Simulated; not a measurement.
Start from CdS in the wurtzite structure (space group P6_3mc, No. 186; a = 4.196 Å, c = 6.830 Å). Axes: x lies along a and z along c of the hexagonal cell.

The change: tensor shear ε_yz = +1.01 % (engineering shear γ = 0.0202), atoms relaxed at fixed cell.

Levels (PAW): PBE (420 eV, spin-orbit coupling left out); r2SCAN (500 eV, no spin-orbit coupling); HSE06 (420 eV, spin-orbit coupling left out); PBE+SOC (420 eV, with spin-orbit coupling).

One geometry, relaxed with PBE, under each level:

The valence-band top lists the three highest levels at Γ (Kramers pairs under SOC), from the VBM.

```json
[
 {"level": "PBE", "band gap": "1.09 eV", "lowest conduction level above the VBM at special points": "Γ 1.09 eV; A 2.74 eV; M₂ 3.38 eV; L₂ 3.41 eV", "valence-band top at Γ": "0.00, -0.02, -0.08 eV", "electron mass": "0.12 mₑ along z, 0.13 mₑ across (at Γ)", "pressure": "0.00 GPa"},
 {"level": "r2SCAN", "band gap": "…", "lowest conduction level above the VBM at special points": "…", "valence-band top at Γ": "–", "electron mass": "…", "pressure": "…"},
 {"level": "HSE06", "band gap": "2.10 eV", "lowest conduction level above the VBM at special points": "Γ 2.10 eV; A 3.80 eV; M₂ 4.42 eV", "valence-band top at Γ": "–", "electron mass": "–", "pressure": "–"},
 {"level": "PBE+SOC", "band gap": "1.08 eV", "lowest conduction level above the VBM at special points": "Γ 1.08 eV; A 2.72 eV; M₂ 3.37 eV; L₂ 3.40 eV", "valence-band top at Γ": "0.00, -0.03, -0.10 eV", "electron mass": "0.12 mₑ along z, 0.13 mₑ across (at Γ)", "pressure": "-0.06 GPa"}
]
```

Q: Give the withheld r2SCAN results.

A: 
- r2SCAN, band gap: 1.55 eV
- r2SCAN, lowest conduction level above the VBM at special points: Γ 1.55 eV; A 3.19 eV; M₂ 3.78 eV; L₂ 3.81 eV
- r2SCAN, electron mass: 0.15 mₑ along z, 0.16 mₑ across (at Γ)
- r2SCAN, pressure: -1.42 GPa

Single points use the geometry relaxed with PBE. Their cutoffs differ, which shifts pressures a little. The spin-orbit shifts are approximate. The cells carry an imposed strain or load. Masses are band curvatures over ±0.01 Å⁻¹ around the edge. No phonon test of stability was made. Labels are those of the standard path for the sheared cell's space group, Cm, so M₂ is an L point of the hexagonal zone, not its M.
